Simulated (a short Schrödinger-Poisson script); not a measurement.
Solved with a short Schrödinger-Poisson script written for these runs: 1D Poisson equation in equilibrium, electrons quantum, Hartree (BenDaniel-Duke, 12 states a valley, the channel's in-plane mass for all, wave functions ending at the dielectric), parabolic valleys, classical holes, full ionisation, no traps, pinning or gate leakage.

Structure: MOS inversion layer, ZrO2 on p-type Ge(111), at 300 K.

From the gate side: 11.8 nm ZrO2; 610 nm Ge, acceptors 4.6e17 cm⁻³.

The device is made up for the run: typed textbook-type constants, with dimensions and the other settings drawn at random. ZrO2: permittivity 25, conduction-band edge (eV) 1.4, gap (eV) 5.7, electron mass (mₑ) 0.3. Ge: permittivity 16, conduction-band edge (eV) 0, gap (eV) 0.664, Nv at 300 K (cm⁻³) 6e18.

Channel valleys (confinement mass, in-plane density-of-states mass, number): L1 1.59, 0.08, 1; L3 0.09, 0.34, 3. At the gate the conduction-band edge of layer 1 lies 1.63 eV − eVg above the Fermi level of the channel; the field vanishes at the back. Gaps are held at their typed values at every temperature. Mesh 0.03 nm at interfaces.

Q: Give the centroid of the channel electrons at Vg = 1.1 V (nm); the capacitance at Vg = 1.1 V (μF/cm²); the sheet density of all electrons at Vg = 1.1 V (cm⁻²).

A: centroid of the channel electrons at Vg = 1.1 V (nm): 2.12; capacitance at Vg = 1.1 V (μF/cm²): 1.46; sheet density of all electrons at Vg = 1.1 V (cm⁻²): 5.46e12. Only the L valleys are kept; under strong confinement the Δ valleys of Ge fill too.
